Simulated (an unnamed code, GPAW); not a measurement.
A GPAW input for a self-consistent single point of TiB2 (P1, 3 atoms in the cell) (DFT PBE, plane waves, GPAW PAW datasets PBE (gpaw-data 1.0.1)):

```python
from ase import Atoms
from ase.units import GPa
from gpaw import GPAW

atoms = Atoms(['Ti', 'B', 'B'],
              cell=[[2.965411, 0.000000, 0.000000],
                    [-1.482706, 2.568121, 0.000000],
                    [0.000000, 0.000000, 3.164195]],
              scaled_positions=[[0.007660, 0.001901, 0.000253],
                                [0.326245, 0.663375, 0.503231],
                                [0.666094, 0.334724, 0.496516]],
              pbc=True)

calc = GPAW(mode={'name': 'pw', 'ecut': 950},
            xc='PBE',
            kpts={'size': (8, 8, 7), 'gamma': True},
            occupations={'name': 'fermi-dirac', 'width': 0.05},
            nbands=-9,
            convergence={'density': 1e-05, 'energy': 1e-05},
            symmetry={'symmorphic': False, 'tolerance': 0.0005},
            maxiter=120)

atoms.calc = calc

energy = atoms.get_potential_energy()
print('Energy (eV):', round(energy, 6))
forces = atoms.get_forces()
print('Forces (eV/Ang):')
print(forces.round(5))
stress = atoms.get_stress()
print('Stress (GPa, Voigt):', (stress / GPa).round(4))
```

Problem. Translate this input to the unnamed code.

Solution. This is the input that was run; spellings and numerical settings could be chosen otherwise.

Unnamed-code input:
```yaml
crystal:
  lattice:
    - [2.965411, 0.000000, 0.000000]
    - [-1.482706, 2.568121, 0.000000]
    - [0.000000, 0.000000, 3.164195]
  atoms:
    - { symbol: Ti, position: [0.007660, 0.001901, 0.000253] }
    - { symbol: B, position: [0.326245, 0.663375, 0.503231] }
    - { symbol: B, position: [0.666094, 0.334724, 0.496516] }
basis:
  ecutwfc: 420.0
kpoints:
  mp_grid: { grid: [8, 8, 7] }
hamiltonian:
  xc: pbe
  pseudopotentials: { kind: paw }
scf:
  occupations: { method: fermi_dirac, width: 0.05 }
output:
  forces: true
  eigenvalues: true
  stress: true
```

Basis, cutoffs, solver keys and any potentials are the target program's own. This input uses DFT, PBE, plane waves, default PAW files.

The starting cell comes from a database of computed structures (which also holds hypothetical and non-ambient phases and stackings), without a prior relaxation at this level. Its atoms were displaced at random from the sites of space group no. 191. For this run, on top of that: lattice scaled by 0.98.
